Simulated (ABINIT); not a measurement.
A self-consistent single point of HCl (Cmc2_1, 4 atoms in the cell) with ABINIT.

Computed with PBEsol, norm-conserving pseudopotentials (PseudoDojo nc-fr-04 PBEsol standard) (plane waves; ABINIT 10.0.3).

```xyz
4
Lattice="2.9125 -2.5265 0.0000 2.9125 2.5265 0.0000 0.0000 0.0000 5.3730" Properties=species:S:1:pos:R:3 pbc="T T T"
H      2.9125    -2.1172     0.9134
H      2.9125     2.1172     3.5999
Cl     2.9125    -1.2632     0.0000
Cl     2.9125     1.2632     2.6865
```

Reference input (self-consistent single point, DFT, PBEsol, plane waves, norm-conserving pseudopotentials (PseudoDojo nc-sr-04 PBEsol standard)): pseudos = [H.upf, Cl.upf]; ecut = 72 Ry; occopt = 6; tsmear = 0.00999582 Ha; ngkpt = 5 5 3; nshiftk = 1; shiftk = 0 0 0; potentials = PseudoDojo nc-sr-04 PBEsol standard; nband = 13; kptopt = 1; nstep = 80; tolvrs = 1e-12. This run's input differs from it in these lines:

```diff
@@ -1,2 +1,2 @@
-# HCl, PseudoDojo nc-sr-04 PBEsol standard
+# HCl, PseudoDojo nc-fr-04 PBEsol standard
 pp_dirpath "./"
```

Its files differ too (potentials: PseudoDojo nc-sr-04 PBEsol standard → PseudoDojo nc-fr-04 PBEsol standard).

Log, with long lists cut:

```
--- !BeginCycle
solver: {iscf: 7, nstep: 80, nline: 4, wfoptalg: 0, }
tolerances: {tolvrs: 1.00E-12, }
...

     iter   Etot(hartree)      deltaE(h)  residm     vres2
 ETOT  1  -33.913627383596    -3.391E+01 3.132E-02 4.990E+01
 ETOT  2  -33.933556159464    -1.993E-02 3.599E-03 2.761E+00
 ETOT  3  -33.934153197318    -5.970E-04 5.089E-04 2.341E-01
 ETOT  4  -33.934179793888    -2.660E-05 2.794E-04 1.221E-02
 ETOT  5  -33.934180534159    -7.403E-07 3.723E-05 1.047E-03
   [... 3 lines left out ...]
 ETOT  9  -33.934180617617    -3.133E-12 3.302E-06 7.218E-09
 ETOT 10  -33.934180617618    -1.634E-13 7.997E-06 1.997E-10
 ETOT 11  -33.934180617618    -6.040E-13 1.179E-06 8.201E-12
 ETOT 12  -33.934180617618     7.176E-13 2.797E-06 3.978E-13
 At SCF step   12       vres2   =  3.98E-13 < tolvrs=  1.00E-12 =>converged.

 Cartesian components of stress tensor (hartree/bohr^3)
  sigma(1 1)= -9.35622393E-06  sigma(3 2)=  0.00000000E+00
  sigma(2 2)= -1.34295037E-04  sigma(3 1)=  0.00000000E+00
  sigma(3 3)= -1.49490771E-04  sigma(2 1)=  0.00000000E+00

 ----iterations are completed or convergence reached----

 reduced coordinates (array xred) for    4 atoms
       0.919000000000      0.081000000000      0.170000000000
       0.081000000000      0.919000000000      0.670000000000
       0.750000000000      0.250000000000      0.000000000000
       0.250000000000      0.750000000000      0.500000000000
 cartesian forces (eV/Angstrom) at end:
    1     -0.00000000000000    -1.25539076269172     1.33259235673550
   [... lines left out ...]
 Fermi (or HOMO) energy (hartree) =   0.00218   Average Vxc (hartree)=  -0.27085
   [... lines left out ...]
total_energy        : -3.39341806176175E+01
total_energy_eV     : -9.23396014760562E+02
band_energy         : -4.42025729446568E+00
...

-Cartesian components of stress tensor (GPa)         [Pressure=  2.8748E+00 GPa]
- sigma(1 1)= -2.75269565E-01  sigma(3 2)=  0.00000000E+00
- sigma(2 2)= -3.95109574E+00  sigma(3 1)=  0.00000000E+00
- sigma(3 3)= -4.39816960E+00  sigma(2 1)=  0.00000000E+00

 Calculation completed.
```

The run converged in 12 iterations. Against the reference run the pressure stays at 2.87 GPa, the largest force hardly changes (1.828 to 1.831 eV/Å) and the gap on the mesh stays at 5.681 eV. Both runs have nspinor = 1, so spin–orbit coupling is off even with the fully relativistic (fr) potentials, and the comparison doesn't show its effect.

The starting cell comes from a database of published, mostly measured structures (it also holds non-ambient and calculated ones), without a prior relaxation at this level. Forces in this geometry exceed 1 eV/Å.

Cost on one core of a shared machine: roughly 60 s.
